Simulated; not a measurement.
Start of a relaxation of (Ru,Mo) alloy cell MoRu (16 atoms, close to body-centred cubic), prepared with a machine-learned potential:

```yaml
crystal:
  lattice:
    - [-0.00132, -4.30210, -4.28408]
    - [-0.00614, 4.59022, -4.61110]
    - [6.09484, -0.14011, 4.45044]
  atoms:
    - { symbol: Ru, position: [0.62899, 0.37677, 0.25465] }
    - { symbol: Mo, position: [0.24838, 0.50001, 0.00540] }
    - { symbol: Ru, position: [0.73986, 0.98978, 0.99574] }
    - { symbol: Mo, position: [0.39249, 0.13161, 0.76311] }
    - { symbol: Ru, position: [0.49380, 0.75928, 0.50410] }
    - { symbol: Mo, position: [0.99379, 0.24938, 0.49507] }
    - { symbol: Mo, position: [0.12410, 0.87290, 0.24700] }
    - { symbol: Ru, position: [0.88985, 0.62301, 0.74797] }
    - { symbol: Ru, position: [0.49294, 0.24454, 0.50389] }
    - { symbol: Ru, position: [0.12327, 0.37272, 0.24513] }
    - { symbol: Mo, position: [0.62643, 0.87769, 0.25357] }
    - { symbol: Mo, position: [0.24645, 0.00502, 0.00468] }
    - { symbol: Mo, position: [0.37854, 0.61932, 0.73718] }
    - { symbol: Ru, position: [0.89130, 0.12671, 0.75188] }
    - { symbol: Mo, position: [0.99085, 0.74512, 0.49456] }
    - { symbol: Ru, position: [0.73895, 0.50613, 0.99606] }
```

Method: PBE (plane waves to 420 eV, PAW). Spin–orbit coupling is left out; the runs are not spin-polarised. Its k-point mesh 6×6×6, Fermi–Dirac width 0.05 eV.

Held fixed: nothing of the cell; free forces relaxed under 0.03 eV/Å.

Problem. What does it relax into, and how much energy is released?

Solution. It turns into a slightly distorted hexagonal close-packed alloy. The energy of the 16-atom cell falls by 2.607 eV, and the end has space group P1, as the two elements are mixed over the sites.

```yaml
crystal:
  lattice:
    - [0.01076, -4.78342, -4.48979]
    - [-0.01258, 4.74854, -4.47576]
    - [5.55510, 0.00868, 4.48197]
  atoms:
    - { symbol: Ru, position: [0.66828, 0.33885, 0.25079] }
    - { symbol: Mo, position: [0.28800, 0.45888, 0.00308] }
    - { symbol: Ru, position: [0.79348, 0.96318, 0.99789] }
    - { symbol: Mo, position: [0.43337, 0.09784, 0.75594] }
    - { symbol: Ru, position: [0.54030, 0.70916, 0.50056] }
    - { symbol: Mo, position: [0.04037, 0.22084, 0.49350] }
    - { symbol: Mo, position: [0.15333, 0.82412, 0.24627] }
    - { symbol: Ru, position: [0.90454, 0.57149, 0.74580] }
    - { symbol: Ru, position: [0.46550, 0.29578, 0.49894] }
    - { symbol: Ru, position: [0.08397, 0.41250, 0.24978] }
    - { symbol: Mo, position: [0.60104, 0.92271, 0.26009] }
    - { symbol: Mo, position: [0.20495, 0.03785, 0.01192] }
    - { symbol: Mo, position: [0.33802, 0.66567, 0.74324] }
    - { symbol: Ru, position: [0.83202, 0.16428, 0.74815] }
    - { symbol: Mo, position: [0.94407, 0.77202, 0.49673] }
    - { symbol: Ru, position: [0.70874, 0.54481, 0.99731] }
```
